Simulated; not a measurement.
The complex W vacancy + Zr on the W site in bcc W (Zr on a nearest-neighbour site of the vacancy, 2.76 Å away before relaxation) and its isolated parts, neutral cells.

All values below come from PBE, PAW (plane waves to 420 eV). Cell and caveats: 54-site cell; 4×4×4 shifted k-points; no spin–orbit coupling; finite-size errors of tenths of an eV; the relaxation kept the symmetry of the starting site.

```
defect            charge  E_f, elements as references (eV)
----------------  ------  --------------------------------
W vacancy              0                              3.11
Zr on the W site       0                              0.03
```

Question: Is the complex bound, and by how much?

Answer: The complex has E_f = 2.97 eV: 3.11 + 0.03 − (2.97) = 0.17 eV, within the error of this cell, so no clear binding.
